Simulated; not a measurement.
## Several settings converged on a (001) slab of NaBr (cut from a parent of space group no. 225; 8 atoms in the cell)

```
NaBr
1.0
    4.20032     0.00000     0.00000
   -4.20032     4.20032     0.00000
    0.00000     0.00000    22.91019
Br Na
4 4
Direct
  0.00000   0.50000   0.43518
  0.00000   0.00000   0.30554
  0.00000   0.50000   0.69446
  0.00000   0.00000   0.56482
  0.00000   0.00000   0.43518
  0.00000   0.50000   0.30554
  0.00000   0.00000   0.69446
  0.00000   0.50000   0.56482
```

Base method: PBE (plane waves, PAW).

Base settings: basis.ecutwfc = 420 eV; kpoints.mp_grid.grid = 5 5 1; hamiltonian.xc = pbe; hamiltonian.pseudopotentials = {kind: paw} (the program's default PAW files); scf.occupations.method = fermi_dirac; scf.occupations.width = 0.02 eV.

The count of work is k-points × plane waves × bands × iterations; it is no time. Core times come from one kind of shared machine, to one figure; runs under 30 s give none.

**The vacuum**

At 3.0 Å the gap between slabs is about the spacing of the crystal's own layers, and the stacking carries on across it, so that row is nearly bulk NaBr and has no real surface.

The mesh stays at the base's, so the ladder's end is converged at best in this setting alone.

Only quantities that move along the ladder and can be compared are tabulated.

```tsv
vacuum between outermost atoms (Å)	free energy less the last step's (meV/atom)	largest difference of a force vector from the last step's (eV/Å)	gap on the mesh (eV)	count of work / last
3.0	-32.48	0.184	4.195	0.26
4.0	-13.28	0.116	3.999	0.28
5.0	-3.35	0.028	3.946	0.31
6.0	-0.82	0.007	3.969	0.33
7.0	-0.18	0.002	4.024	0.35
8.0	-0.04	0.000	4.082	0.43
10.0	0.00	0.000	4.150	0.42
12.0	0.00	0.000	4.171	0.54
14.0	0.00	0.000	4.176	0.59
17.0	0.00	0.000	4.178	0.67
20.0	0.00	0.000	4.178	0.74
25.0	0.00	0.000	4.178	0.87
30.0	0.00	0.000	4.178	1.0
```

Smallest vacuum between outermost atoms (Å) that holds the gap on the mesh within 0.05 eV of the last step, with all finer ones: 10.0, at 0.42 of the last step's count of work; the step before is off by 0.096 eV.

Smallest vacuum between outermost atoms (Å) that holds the forces within 0.01 eV/Å of the last step, with all finer ones: 6.0, at 0.33 of the last step's count of work; the step before is off by 0.028 eV/Å.

Smallest vacuum between outermost atoms (Å) that holds the free energy within 5 meV/atom of the last step, with all finer ones: 5.0, at 0.31 of the last step's count of work; the step before is off by 13 meV/atom.

**The plane-wave cutoff**

The mesh stays at the base's, so the ladder's end is converged at best in this setting alone.

Only quantities that move along the ladder and can be compared are tabulated.

```tsv
basis.ecutwfc	free energy less the last step's (meV/atom)	largest difference of a force vector from the last step's (eV/Å)	gap on the mesh (eV)	count of work / last
210 eV	1323.18	0.019	4.270	0.12
250 eV	299.71	0.011	4.202	0.16
295 eV	43.77	0.003	4.183	0.18
355 eV	1.96	0.000	4.177	0.28
420 eV	0.78	0.000	4.176	0.35
505 eV	0.19	0.000	4.176	0.47
630 eV	0.05	0.000	4.176	0.65
840 eV	0.00	0.000	4.176	1.0
```

Coarsest basis.ecutwfc that holds the gap on the mesh within 0.01 eV of the last step, with all finer ones: 295 eV, at 0.18 of the last step's count of work; the step before is off by 0.025 eV.

Coarsest basis.ecutwfc that holds the free energy within 5 meV/atom of the last step, with all finer ones: 355 eV, at 0.28 of the last step's count of work; the step before is off by 44 meV/atom.

Coarsest basis.ecutwfc that holds the forces within 0.01 eV/Å of the last step, with all finer ones: 295 eV, at 0.18 of the last step's count of work; the step before is off by 0.011 eV/Å.

**The depth of the relaxed slab**

On a (001) slab of NaBr (cut from a parent of space group no. 225; 4 atoms in the cell), and deeper slabs.

In this ladder: relax = atoms; relax.f_tol = 0.02 eV/Å.

The mesh stays at the base's, so the ladder's end is converged at best in this setting alone.

Only quantities that move along the ladder and can be compared are tabulated.

```csv
atoms,gap on the mesh (eV),relaxation steps,core time / last (rough)
4,4.360,3,–
12,4.216,4,0.4
16,4.194,4,0.6
20,4.180,4,1
```

Smallest size that holds the gap on the mesh within 0.1 eV of the last step, with all finer ones: 12, at about 0.4 of the last step's time; the step before is off by 0.18 eV.

On the base run: the starting cell has typed, rounded lattice constants, without a prior relaxation at this level. The slab is cut from that crystal, and its faces are unrelaxed. Its lattice was rescaled by up to half a per cent. Spin polarisation is off, as suits a closed-shell ionic slab; a gap of a slab can lie between surface states.

Left out of this page: 1 run of the series outside the window shown, repeating another row's setting, or not comparable.

Keys are those of the program.
